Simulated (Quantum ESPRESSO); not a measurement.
A user runs Quantum ESPRESSO on InSb (F-43m, 2 atoms in the cell) and asks whether the run is sound. The aim is a self-consistent single point with DFT, LDA (PZ), plane waves, GBRV 1.5 ultrasoft (LDA) pseudopotentials.

Input:

```fortran
&control
    calculation = 'scf',
    outdir = './tmp/',
    pseudo_dir = './',
    tprnfor = .true.,
    tstress = .true.,
/
&system
    ibrav = 2,
    celldm(1) = 12.252931280,
    nat = 2,
    ntyp = 2,
    ecutwfc = 40,
    ecutrho = 200,
    occupations = 'smearing',
    smearing = 'marzari-vanderbilt',
    degauss = 0.2,
/
&electrons
    conv_thr = 1.0d-10,
    mixing_beta = 0.5,
/
ATOMIC_SPECIES
In   114.8180  in_lda_v1.4.uspp.F.UPF
Sb   121.7600  sb_lda_v1.4.uspp.F.UPF
ATOMIC_POSITIONS crystal
In    0.000000000    0.000000000    0.000000000
Sb    0.250000000    0.250000000    0.250000000
K_POINTS automatic
6 6 6  0 0 0
```

The program printed (abridged):

```
     G-vector sticks info
     --------------------
     sticks:   dense  smooth     PW     G-vecs:    dense   smooth      PW
     Sum        1039     835    253                22123    15665    2685

     bravais-lattice index     =            2
     lattice parameter (alat)  =      12.2529  a.u.
   [... lines left out ...]
                                                       1.350   1.350

     atomic species   valence    mass     pseudopotential
     In               13.00   114.81800     In( 1.00)
     Sb               15.00   121.76000     Sb( 1.00)

     24 Sym. Ops. (no inversion) found

   Cartesian axes

     site n.     atom                  positions (alat units)
         1        In     tau(   1) = (   0.0000000   0.0000000   0.0000000  )
         2        Sb     tau(   2) = (  -0.2500000   0.2500000   0.2500000  )

     number of k points=    16  Marzari-Vanderbilt smearing, width (Ry)=  0.2000
                       cart. coord. in units 2pi/alat
        k(    1) = (   0.0000000   0.0000000   0.0000000), wk =   0.0092593
        k(    2) = (  -0.1666667   0.1666667  -0.1666667), wk =   0.0740741
        k(    3) = (  -0.3333333   0.3333333  -0.3333333), wk =   0.0740741
   [... 13 lines left out ...]

     Dense  grid:    22123 G-vectors     FFT dimensions: (  40,  40,  40)

     Smooth grid:    15665 G-vectors     FFT dimensions: (  36,  36,  36)

     Initial potential from superposition of free atoms

     starting charge      25.5000, renormalised to      28.0000
     Self-consistent Calculation

     iteration #  1     ecut=    40.00 Ry     beta= 0.50

     total energy              =    -316.40168577 Ry
     estimated scf accuracy    <       4.52117015 Ry

     iteration #  2     ecut=    40.00 Ry     beta= 0.50

     total energy              =    -317.63939027 Ry
     estimated scf accuracy    <       0.10824519 Ry

     iteration #  3     ecut=    40.00 Ry     beta= 0.50

     total energy              =    -317.65658753 Ry
     estimated scf accuracy    <       0.00700540 Ry

   [... 4 blocks of this kind left out ...]

     iteration #  8     ecut=    40.00 Ry     beta= 0.50

     total energy              =    -317.65681067 Ry
     estimated scf accuracy    <       0.00000003 Ry

     iteration #  9     ecut=    40.00 Ry     beta= 0.50
     End of self-consistent calculation

     the Fermi energy is     7.2692 ev

!    total energy              =    -317.65681067 Ry
     estimated scf accuracy    <          5.5E-11 Ry
     smearing contrib. (-TS)   =       0.00164634 Ry
     internal energy E=F+TS    =    -317.65845701 Ry

     convergence has been achieved in   9 iterations

     Forces acting on atoms (cartesian axes, Ry/au):

     atom    1 type  1   force =     0.00000000    0.00000000    0.00000000
     atom    2 type  2   force =     0.00000000    0.00000000   -0.00000000

     Total force =     0.000000     Total SCF correction =     0.000000

          total   stress  (Ry/bohr**3)                   (kbar)     P=        3.18
   0.00002163  -0.00000000  -0.00000000            3.18       -0.00       -0.00
  -0.00000000   0.00002163   0.00000000           -0.00        3.18        0.00
  -0.00000000   0.00000000   0.00002163           -0.00        0.00        3.18

   JOB DONE.
```

**Question.** Is this run sound? If not, what is wrong?

**Answer.** The run is not sound. The fault is a smearing width that is far too large. A width of 0.2 Ry (well over 1 eV) gives states far from the Fermi level wrong occupations, which shifts the free energy and the pressure. The small printed −TS term doesn't reveal this: with Marzari-Vanderbilt smearing it is no measure of the error. To fix it, use a width small against the gap or band features. The run converged in 9 iterations without an error; against the sound input the free energy goes up by 231 meV/atom and the pressure goes from -1.12 to 0.32 GPa.

An input that runs soundly differs in these lines (not the only fix; some lines may just follow from the change or write a value another way):
```diff
-    degauss = 0.2,
+    degauss = 0.0147,
```

With that input, the run converged in 11 iterations: free energy E − TS -4322.4034 eV; Fermi level (on the code's own zero) 7.00 eV; pressure -1.12 GPa (DFT, LDA (PZ), plane waves, GBRV 1.5 ultrasoft (LDA) pseudopotentials).

On the sound input: the starting cell comes from a database of computed structures (which also holds hypothetical and non-ambient phases and stackings), without a prior relaxation at this level. Its lattice was rescaled by a random factor within 2.5 % of one. The run gives no clean gap (levels at the Fermi energy touch, overlap or are partly filled at this smearing), which alone does not show that the compound is a metal.
